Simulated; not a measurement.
## CuZn: energy against volume

CuZn (CsCl type, Pm-3m, 13.022 Å³/atom at rest, cube axes along x, y and z) under an equal strain ε along all three axes. PBE in a plane-wave DFT program (PAW, default set), 420 eV, 19×19×19 Γ-centred mesh, Fermi-Dirac smearing 0.10 eV; ions are relaxed within the symmetry of each cell.

Here V stands for volume and E for E less E0.

| volume (Å³/atom) | E less E0 (meV/atom) | pressure (GPa) |
|---|---|---|
| 12.257 | 18.00 | 8.08 |
| 12.445 | 9.89 | 5.82 |
| 12.636 | 4.27 | 3.73 |
| 12.828 | 1.02 | 1.79 |
| 13.022 | 0.00 | 0.00 |
| 13.219 | 1.08 | -1.65 |
| 13.417 | 4.13 | -3.18 |
| 13.617 | 9.04 | -4.58 |
| 13.820 | 15.69 | -5.86 |
| 14.230 | ? | ? |

The 9 complete rows are fitted with the third-order Birch-Murnaghan form, a cubic in V^(-2/3), E against V. With u = V^(-2/3) - 0.181, the rows have u = 0.007109, 0.005210, 0.003329, 0.001485, -0.000332, -0.002131, -0.003895, -0.005634, -0.007355. Least squares gives E = 0.030 + 187.40·u + 322272·u² + 978986·u³. Residuals (row less fit): -0.001, -0.003, 0.009, -0.002, -0.003, -0.005, -0.001, 0.011, -0.006; standard error 0.008 (degrees of freedom: 5). Its minimum lies at u = -0.000291, so V0 = (0.180709)^(-3/2) = 13.02. There d²E/du² = 642800 and d³E/du³ = 5874000, so B0 = (4/9) × 13.02^(-7/3) × 642800 × 0.160218 = 115 GPa (the last factor turns the table's units into GPa).

Task: What does the fit predict for E at V = 14.230, and how far is the calculated value from it?

Result: u = -0.010707, so E = 0.030 + 187.40 × (-0.010707) + 322272 × (-0.010707)² + 978986 × (-0.010707)³ = 33.767 meV/atom. The calculation gives 33.82 meV/atom, 0.053 meV/atom above the prediction (0.2 % of the range of E in the table). The row lies outside the fitted rows, so this is an extrapolation. From the scatter of the fitted rows alone, a prediction at this place has a standard error of 0.030 meV/atom, so the miss is 1.8 times that.

In a metal these values are sensitive to mesh and smearing; energies are taken to zero smearing, stresses follow the free energy. Other structures, which can take over under pressure, weren't tried. Rows are the converged runs of the series near zero and its far end; series whose fitted rows scatter by over a few per cent of the range, as at a crossing or softening among them, aren't shown in this form.
